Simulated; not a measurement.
Take CsPbCl3 in the cubic perovskite structure (space group Pm-3m, No. 221; a = 5.619 Å) as the base. Axes: x, y, z lie along the cube axes.

Computed with Kohn–Sham DFT with the PBEsol functional, run with PAW and 420 eV plane waves, scalar-relativistic without spin-orbit coupling, earlier PAW set.

Base values:

```
Item                            Result
-----------------------------  -------
Shortest interatomic distance  2.809 Å
Band gap                       1.84 eV
```

One thing is altered: the cell is compressed by 2.81 % along y with no lateral relaxation; symmetry holds the atoms at their fractional positions in the strained cell.

How does this affect the energy relative to the base?

The energy goes up by 5.8 meV/atom.

Estimate the effect on the band gap.

The band gap falls by 0.218 eV to 1.63 eV.

Estimate the effect on the stress.

The stress (xx, yy, zz, yz, xz, xy; compression positive) amounts to (0.24, 1.97, 0.24, 0.00, 0.00, 0.00) GPa.

With Pb present, leaving out spin-orbit coupling can change the band edges. No phonon test of stability was made. Many cubic perovskites are stable only at high temperature; tilts and polar distortions were not tested. This is not the structure that CsPbCl3 has at room temperature and ambient pressure.
